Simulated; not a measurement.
**Ta, response to strain**

Start from Ta in the bcc (W type) structure (space group Im-3m, No. 229; a = 3.282 Å; relaxed with 0.1 eV smearing). Axes: x, y, z lie along the cube axes.

Strains are applied to the cell and any free atomic positions relax.

Method: PBEsol, without spin-orbit coupling.

Candidates:
(a) uniaxial strain ε_zz = +1.00 %
(b) uniaxial strain ε_zz = +2.50 %
(c) uniaxial strain ε_zz = −2.00 %
(d) uniaxial strain ε_zz = −3.00 %

Notes on the quantities. energy relative to the base: free energy F.

### Question
Order them by energy relative to the base, lowest first.

### Answer
(a) uniaxial strain ε_zz = +1.00 % (+1.5 meV/atom), (c) uniaxial strain ε_zz = −2.00 % (+6.5 meV/atom), (b) uniaxial strain ε_zz = +2.50 % (+9.3 meV/atom), (d) uniaxial strain ε_zz = −3.00 % (+15 meV/atom)

Whether these cells are dynamically stable was not tested. All final runs are without spin polarisation.
